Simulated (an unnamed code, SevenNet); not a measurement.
**NiAs-type CoSb: properties by level of theory**

```
level (code)         equilibrium lattice constant a (Å)  lattice parameter c (Å)
-------------------  ----------------------------------  -----------------------
SevenNet-l3i5                                       ___                    5.216
PBEsol+SOC (unnamed code)                                 ___                    5.120
r²SCAN+SOC (unnamed code)                               3.849                    5.155
```

Question: Fill in the missing entries.

Answer: 
- SevenNet-l3i5, equilibrium lattice constant a (Å): 3.874
- PBEsol+SOC (unnamed code), equilibrium lattice constant a (Å): 3.825

The unnamed code's density-functional and Hartree–Fock values are scalar-relativistic unless marked +SOC, with PAW data made under PBE.
